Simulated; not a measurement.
PBE against PBEsol: IrO2, Ir → Os

The reference is IrO2 in the rutile structure (space group P4_2/mnm, No. 136; a = 4.529 Å, c = 3.180 Å).

(Cell as relaxed with PBE.)

Levels (PAW, earlier PAW set): PBE (420 eV, spin-orbit coupling left out); PBEsol (420 eV, no SOC).

Each level relaxes its own structure.

| base | PBE | PBEsol |
|---|---|---|
| volume per atom | 10.87 Å³ | 10.51 Å³ |
| lattice parameter a | 4.529 Å | 4.472 Å |
| band gap | zero | zero |

It is then changed as follows: full substitution Ir → Os; the structure is relaxed again.

```json
[
 {"quantity": "c/a ratio", "PBE": "0.711", "PBEsol": "[?]"},
 {"quantity": "band gap", "PBE": "zero", "PBEsol": "[?]"},
 {"quantity": "lattice parameter a", "PBE": "4.510 Å", "PBEsol": "[?]"}
]
```

Task: Given the PBE results, estimate those of PBEsol.

Result: 
- c/a ratio, PBEsol: 0.714
- band gap, PBEsol: zero
- lattice parameter a, PBEsol: 4.455 Å

PBE's c/a ratio lies 0.003 below PBEsol's; PBE's lattice parameter a lies 0.0543 Å above PBEsol's (1.2 %); the two agree on the band gap. Neither level is exact; PBEsol is the comparison here, not a measurement.

Whether these cells are dynamically stable was not tested. No Hubbard U is applied, and correlation can decide whether such a compound is a metal. All final runs are without spin polarisation.
